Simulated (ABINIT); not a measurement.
## ABINIT run on TaN (Fm-3m, 2 atoms in the cell): self-consistent single point

Method of the run: PBE, norm-conserving pseudopotentials (PseudoDojo nc-sr-05 PBE standard) (plane waves; ABINIT 10.0.3).

The input file:

```
# TaN, PseudoDojo nc-sr-05 PBE standard
pp_dirpath "./"
pseudos "Ta.upf, N.upf"
acell 3.1272858058 3.1272858058 3.1272858058 Angstrom
rprim
        -0.0000000000    0.7071067812    0.7071067812
         0.7071067812   -0.0000000000    0.7071067812
         0.7071067812    0.7071067812   -0.0000000000
natom 2
ntypat 2
znucl 73 7
typat 1 2
xred
         0.5000000000    0.5000000000    0.5000000000
         0.0000000000    0.0000000000    0.0000000000
ecut 42
ixc 11
occopt 7
tsmear 0.2 eV
nband 14
kptopt 1
ngkpt 9 9 9
nshiftk 1
shiftk 0 0 0
nstep 80
toldfe 1.0e-09
prtwf 0
prtden 0
enunit 2
```

The program printed (abridged):

```
 Symmetries : space group Fm -3 m (#225); Bravais cF (face-center cubic)

 -outvars: echo values of preprocessed input variables --------
            acell      5.9097137122E+00  5.9097137122E+00  5.9097137122E+00 Bohr
             ecut      4.20000000E+01 Hartree
           enunit           2
              ixc          11
         kptrlatt        9    0    0      0    9    0      0    0    9
          kptrlen      5.31874234E+01
            natom           2
            nband          14
            ngfft          36      36      36
             nkpt          35
            nstep          80
             nsym          48
           ntypat           2
           occopt           7
            rprim     -0.0000000000E+00  7.0710678120E-01  7.0710678120E-01
                       7.0710678120E-01 -0.0000000000E+00  7.0710678120E-01
                       7.0710678120E-01  7.0710678120E-01 -0.0000000000E+00
          spgroup         225
           toldfe      1.00000000E-09 Hartree
           tsmear      7.34986508E-03 Hartree
            typat      1  2
             xred      5.0000000000E-01  5.0000000000E-01  5.0000000000E-01
                       0.0000000000E+00  0.0000000000E+00  0.0000000000E+00
            znucl       73.00000    7.00000

== DATASET  1 ==================================================================

 Exchange-correlation functional for the present dataset will be:
  GGA: Perdew-Burke-Ernzerhof functional - ixc=11
 Citation for XC functional:
  J.P.Perdew, K.Burke, M.Ernzerhof, PRL 77, 3865 (1996)

 Real(R)+Recip(G) space primitive vectors, cartesian coordinates (Bohr,Bohr^-1):
 R(1)=  0.0000000  4.1787986  4.1787986  G(1)= -0.1196516  0.1196516  0.1196516
 R(2)=  4.1787986  0.0000000  4.1787986  G(2)=  0.1196516 -0.1196516  0.1196516
 R(3)=  4.1787986  4.1787986  0.0000000  G(3)=  0.1196516  0.1196516 -0.1196516
 Unit cell volume ucvol=  1.4594336E+02 bohr^3
 Angles (23,13,12)=  6.00000000E+01  6.00000000E+01  6.00000000E+01 degrees

 getcut: wavevector=  0.0000  0.0000  0.0000  ngfft=  36  36  36
         ecut(hartree)=     42.000   => boxcut(ratio)=   2.08808

12 -101130 3 -1 1450                          pspcod,pspxc,lmax,lloc,mmax
     nproj     2     2     2     2

12 -101130 1 -1 1058                          pspcod,pspxc,lmax,lloc,mmax
     nproj     2     2     0     0

   4.84126735E+02                                ecore*ucvol(ha*bohr**3)

_setup2: Arith. and geom. avg. npw (full set) are    1897.829    1897.817

--- !BeginCycle
solver: {iscf: 7, nstep: 80, nline: 4, wfoptalg: 0, }
tolerances: {toldfe: 1.00E-09, }
...

     iter   Etot(hartree)      deltaE(h)  residm     vres2
 ETOT  1  -75.360071792603    -7.536E+01 2.340E-01 7.983E+02
 ETOT  2  -75.232289857970     1.278E-01 3.407E-02 1.552E+03
 ETOT  3  -75.538246751469    -3.060E-01 1.864E-02 7.874E+00
 ETOT  4  -75.540135340770    -1.889E-03 4.092E-03 1.339E-01
 ETOT  5  -75.540164172169    -2.883E-05 1.747E-03 7.486E-03
 ETOT  6  -75.540165713883    -1.542E-06 4.135E-04 1.691E-04
 ETOT  7  -75.540165732802    -1.892E-08 1.559E-04 6.836E-06
 ETOT  8  -75.540165734285    -1.483E-09 2.098E-04 1.800E-07
 ETOT  9  -75.540165734317    -3.200E-11 7.550E-05 1.442E-10
 ETOT 10  -75.540165734319    -1.776E-12 9.975E-05 1.200E-12

 At SCF step   10, etot is converged :
  for the second time, diff in etot=  1.776E-12 < toldfe=  1.000E-09

 Cartesian components of stress tensor (hartree/bohr^3)
  sigma(1 1)=  5.03353421E-05  sigma(3 2)=  0.00000000E+00
  sigma(2 2)=  5.03353421E-05  sigma(3 1)=  0.00000000E+00
  sigma(3 3)=  5.03353421E-05  sigma(2 1)=  0.00000000E+00

 ----iterations are completed or convergence reached----

 reduced coordinates (array xred) for    2 atoms
       0.500000000000      0.500000000000      0.500000000000
       0.000000000000      0.000000000000      0.000000000000
 cartesian forces (eV/Angstrom) at end:
    1     -0.00000000000000    -0.00000000000000    -0.00000000000000
    2     -0.00000000000000    -0.00000000000000    -0.00000000000000
 frms,max,avg= 0.0000000E+00 0.0000000E+00   0.000E+00  0.000E+00  0.000E+00 e/A
 length scales=  5.909713712223  5.909713712223  5.909713712223 bohr
              =  3.127285805800  3.127285805800  3.127285805800 angstroms
 Fermi (or HOMO) energy (hartree) =   0.58959   Average Vxc (hartree)=  -0.50625
 Eigenvalues (hartree) for nkpt=  35  k points:
 kpt#   1, nband= 14, wtk=  0.00137, kpt=  0.0000  0.0000  0.0000 (reduced coord)
  -1.96336   -0.72173   -0.72173   -0.72173   -0.09379    0.45345    0.45345    0.45345
   0.51860    0.51860    0.51860    0.59690    0.59690    0.64337
      occupation numbers for kpt#   1
   2.00000    2.00000    2.00000    2.00000    2.00000    2.00000    2.00000    2.00000
   2.00000    2.00000    2.00000    0.15994    0.15994    0.00000
 prteigrs : prtvol=0 or 1, do not print more k-points.

 Fermi (or HOMO) energy (eV) =  16.04361   Average Vxc (eV)= -13.77584
 Eigenvalues (   eV  ) for nkpt=  35  k points:
 kpt#   1, nband= 14, wtk=  0.00137, kpt=  0.0000  0.0000  0.0000 (reduced coord)
 -53.42575  -19.63924  -19.63924  -19.63924   -2.55214   12.33899   12.33899   12.33899
  14.11194   14.11194   14.11194   16.24234   16.24234   17.50709
 prteigrs : prtvol=0 or 1, do not print more k-points.

--- !EnergyTerms
comment             : Components of total free energy in Hartree
kinetic             :  2.43086847684308E+01
hartree             :  7.63191991587629E+00
xc                  : -1.79183956732519E+01
Ewald energy        : -6.16880954328086E+01
psp_core            :  3.31722352380430E+00
local_psp           : -3.48451102853374E+01
non_local_psp       :  3.65426867397772E+00
internal            : -7.55395045093088E+01
'-kT*entropy'       : -6.61225010278658E-04
total_energy        : -7.55401657343190E+01
total_energy_eV     : -2.05555244664457E+03
band_energy         : -5.28940061060519E+00
...

-Cartesian components of stress tensor (GPa)         [Pressure= -1.4809E+00 GPa]
- sigma(1 1)=  1.48091664E+00  sigma(3 2)=  0.00000000E+00
- sigma(2 2)=  1.48091664E+00  sigma(3 1)=  0.00000000E+00
- sigma(3 3)=  1.48091664E+00  sigma(2 1)=  0.00000000E+00

 Calculation completed.
```

The run converged in 10 iterations.

The starting cell comes from a database of computed structures (which also holds hypothetical and non-ambient phases and stackings), without a prior relaxation at this level. Spin polarisation is off.
